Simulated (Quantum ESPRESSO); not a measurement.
# Worked example: self-consistent single point of Zn₃PBr₃ (Pm, 7 atoms in the cell) in Quantum ESPRESSO

Method of the run: PBEsol, PseudoDojo standard norm-conserving (PBESOL) pseudopotentials (plane waves; Quantum ESPRESSO 7.5).

This input was run:

```fortran
&CONTROL
   calculation = 'scf'
   prefix = 'zn3pbr3'
   outdir = './out'
   pseudo_dir = './'
   tprnfor = .true.
   tstress = .true.
/
&SYSTEM
   ibrav = 0
   nat = 7
   ntyp = 3
   ecutwfc = 85
   occupations = 'fixed'
   nbnd = 51
/
&ELECTRONS
   conv_thr = 1.0d-10
   mixing_beta = 0.3
/
ATOMIC_SPECIES
Zn    65.3800  Zn.upf
P     30.9738  P.upf
Br    79.9040  Br.upf
CELL_PARAMETERS {bohr}
  12.4667311140     0.0000000000     0.0000000000
   0.0000000000     7.5713011019     0.0000000000
  -0.1442012211     0.0000000000    13.1015090166
ATOMIC_POSITIONS {crystal}
Zn    0.4740900000    0.0000000000    0.2993900000
Zn    0.5004900000    0.5000000000    0.8747100000
Zn    0.0261800000    0.5000000000    0.1510500000
P     0.3709000000    0.5000000000    0.1774000000
Br    0.8693300000    0.0000000000    0.3286000000
Br    0.8671700000    0.5000000000    0.8322500000
Br    0.3878300000    0.0000000000    0.6699500000
K_POINTS {automatic}
3 5 3  0 0 0
```

Log, with long lists cut:

```
     Message from routine setup:
     using ibrav=0 with symmetry is DISCOURAGED, use correct ibrav instead
     G-vector sticks info
     --------------------
     sticks:   dense  smooth     PW     G-vecs:    dense   smooth      PW
     Sum        2549    2549    701               130955   130955   18615

     bravais-lattice index     =            0
     lattice parameter (alat)  =      12.4667  a.u.
     unit-cell volume          =    1236.6432 (a.u.)^3
     number of atoms/cell      =            7
     number of atomic types    =            3
     number of electrons       =        86.00
     number of Kohn-Sham states=           51
     kinetic-energy cutoff     =      85.0000  Ry
     charge density cutoff     =     340.0000  Ry
     scf convergence threshold =      1.0E-10
     mixing beta               =       0.3000
     number of iterations used =            8  plain     mixing
     Exchange-correlation= PBESOL
                           (   1   4  10   8   0   0   0)

     crystal axes: (cart. coord. in units of alat)
               a(1) = (   1.000000   0.000000   0.000000 )
               a(2) = (   0.000000   0.607320   0.000000 )
               a(3) = (  -0.011567   0.000000   1.050918 )

     reciprocal axes: (cart. coord. in units 2 pi/alat)
               b(1) = (  1.000000 -0.000000  0.011006 )
               b(2) = (  0.000000  1.646577 -0.000000 )
               b(3) = (  0.000000  0.000000  0.951549 )

     ./Zn.upf
     Pseudo is Norm-conserving + core correction, Zval = 20.0
     Using radial grid of 1312 points,  6 beta functions with:

     ./P.upf
     Pseudo is Norm-conserving + core correction, Zval =  5.0
     Using radial grid of 1298 points,  6 beta functions with:

     ./Br.upf
     Pseudo is Norm-conserving + core correction, Zval =  7.0
     Using radial grid of 1098 points,  6 beta functions with:

     atomic species   valence    mass     pseudopotential
     Zn               20.00    65.38000     Zn( 1.00)
     P                 5.00    30.97380     P ( 1.00)
     Br                7.00    79.90400     Br( 1.00)

      2 Sym. Ops. (no inversion) found

   Cartesian axes

     site n.     atom                  positions (alat units)
         1        Zn     tau(   1) = (   0.4706270   0.0000000   0.3146343  )
         2        Zn     tau(   2) = (   0.4903723   0.3036602   0.9192483  )
         3        Zn     tau(   3) = (   0.0244328   0.3036602   0.1587411  )
         4        P      tau(   4) = (   0.3688480   0.3036602   0.1864328  )
         5        Br     tau(   5) = (   0.8655291   0.0000000   0.3453316  )
         6        Br     tau(   6) = (   0.8575435   0.3036602   0.8746263  )
         7        Br     tau(   7) = (   0.3800808   0.0000000   0.7040623  )

     number of k points=    15
                       cart. coord. in units 2pi/alat
        k(    1) = (   0.0000000   0.0000000   0.0000000), wk =   0.0444444
        k(    2) = (   0.0000000   0.0000000   0.3171831), wk =   0.0888889
        k(    3) = (   0.0000000   0.3293154   0.0000000), wk =   0.0888889
   [... 12 lines left out ...]

     Dense  grid:   130955 G-vectors     FFT dimensions: (  75,  45,  80)

     Initial potential from superposition of free atoms

     starting charge      85.9994, renormalised to      86.0000

     Self-consistent Calculation

     iteration #  1     ecut=    85.00 Ry     beta= 0.30
     Davidson diagonalization with overlap
     ethr =  1.00E-02,  avg # of iterations =  5.3

     Threshold (ethr) on eigenvalues was too large:
     Diagonalizing with lowered threshold

     Davidson diagonalization with overlap
     ethr =  3.68E-04,  avg # of iterations =  2.6

     total energy              =   -1361.92658439 Ry
     estimated scf accuracy    <       0.31127325 Ry

     iteration #  2     ecut=    85.00 Ry     beta= 0.30
     Davidson diagonalization with overlap
     ethr =  3.62E-04,  avg # of iterations =  2.0

     total energy              =   -1361.95185390 Ry
     estimated scf accuracy    <       0.03556549 Ry

     iteration #  3     ecut=    85.00 Ry     beta= 0.30
     Davidson diagonalization with overlap
     ethr =  4.14E-05,  avg # of iterations =  8.3

     total energy              =   -1361.95424965 Ry
     estimated scf accuracy    <       0.00768567 Ry

   [... 7 blocks of this kind left out ...]

     iteration # 11     ecut=    85.00 Ry     beta= 0.30
     Davidson diagonalization with overlap
     ethr =  3.90E-12,  avg # of iterations =  2.0

     total energy              =   -1361.95460947 Ry
     estimated scf accuracy    <          4.4E-10 Ry

     iteration # 12     ecut=    85.00 Ry     beta= 0.30
     Davidson diagonalization with overlap
     ethr =  5.14E-13,  avg # of iterations =  2.1

     End of self-consistent calculation

          k = 0.0000 0.0000 0.0000 ( 16375 PWs)   bands (ev):

  -120.1783-120.1356-119.9612 -74.5035 -74.5032 -74.4854 -74.4627 -74.4606
   -74.4423 -74.2909 -74.2873 -74.2634 -10.2740 -10.0612  -9.6495  -5.1441
    -1.7662  -1.7262  -1.7033  -1.6447  -1.6196  -1.5580  -1.5207  -1.4851
    -1.3949  -1.3912  -1.3548  -1.2754  -1.2334  -1.1940  -1.0345  -0.3298
    -0.0514   1.0396   1.4894   2.1442   2.6074   2.7840   3.1680   3.6670
     4.1787   4.5053   4.9254   6.5505   7.3820   8.2477   9.5235  10.2473
    10.8272  11.0294  11.2036

          k = 0.0000 0.0000 0.3172 ( 16355 PWs)   bands (ev):

  -120.1783-120.1356-119.9612 -74.5035 -74.5032 -74.4854 -74.4627 -74.4606
   -74.4423 -74.2909 -74.2873 -74.2634 -10.2247 -10.0985  -9.6639  -5.1751
    -1.7747  -1.7267  -1.6902  -1.6368  -1.6221  -1.5873  -1.5293  -1.4903
    -1.4047  -1.3996  -1.3628  -1.3124  -1.2429  -1.2027  -1.0726  -0.3208
     0.5519   1.1728   1.5544   2.2821   2.5331   2.5682   3.0126   3.2771
     3.6294   4.2102   4.8179   7.3763   8.0237   8.4251   9.8677  10.2935
    10.6114  10.9896  11.6010

   [... 13 blocks of this kind left out ...]

     highest occupied, lowest unoccupied level (ev):     4.9254    6.5505

!    total energy              =   -1361.95460947 Ry
     estimated scf accuracy    <          3.8E-11 Ry

     The total energy is the sum of the following terms:
     one-electron contribution =   -1293.25009331 Ry
     hartree contribution      =     657.31734014 Ry
     xc contribution           =    -168.34341666 Ry
     ewald contribution        =    -557.67843964 Ry

     convergence has been achieved in  12 iterations

     Forces acting on atoms (cartesian axes, Ry/au):

     atom    1 type  1   force =     0.00096468    0.00000000    0.00194548
     atom    2 type  1   force =     0.00184168    0.00000000   -0.00101060
     atom    3 type  1   force =    -0.00294230    0.00000000   -0.00208880
     atom    4 type  2   force =    -0.00030373    0.00000000    0.00026903
     atom    5 type  3   force =    -0.00053879    0.00000000   -0.00316718
     atom    6 type  3   force =    -0.00139766    0.00000000    0.00346557
     atom    7 type  3   force =     0.00237612    0.00000000    0.00058649

     Total force =     0.007252     Total SCF correction =     0.000041

          total   stress  (Ry/bohr**3)                   (kbar)     P=       -8.30
  -0.00005917   0.00000000  -0.00000077           -8.70        0.00       -0.11
   0.00000000  -0.00005379   0.00000000            0.00       -7.91        0.00
  -0.00000077   0.00000000  -0.00005631           -0.11        0.00       -8.28

   JOB DONE.
```

The run converged in 12 iterations.

The starting cell comes from a database of computed structures (which also holds hypothetical and non-ambient phases and stackings), without a prior relaxation at this level.

Cost on one core of a shared machine: roughly 5 min.
